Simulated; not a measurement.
Consider a (111) superlattice of 4 double layers of CdSe and 5 of CdTe (both in the zinc blende type), in-plane lattice that of CdSe; the cell holds Cd9Se4Te5 (CdSe held in this type, which need not be the stable form).

Values marked by level come from PBE (plane waves to 420 eV, PAW); r2SCAN (plane waves to 500 eV, PAW). Geometries and values that name no level are of the first. No spin–orbit coupling; with elements this heavy it can move edges by tenths of an eV. Its k-point mesh 6×6×1, Fermi–Dirac width 0.01 eV. Slopes are taken along the normal, in the direction from a Cd atom to the Se or Te bonded straight above it.

Q: Predict its period and gap.

A: 
```
Quantity                                                                                Result
-----------------------------------------------------------------------  ---------------------
period                                                                                 34.43 Å
in-plane lattice vector                                                                4.381 Å
strain of bulk CdTe held on this lattice, in plane and along the normal  -6.40 %, then +5.11 %
PBE gap of the superlattice over the mesh and listed points off it               under 0.05 eV
slope of the mean potential energy in CdSe                                      +1.3 MV/cm × e
slope of the mean potential energy in CdTe                                      -0.7 MV/cm × e
r2SCAN gap of the superlattice over the mesh and listed points off it                  0.25 eV
```
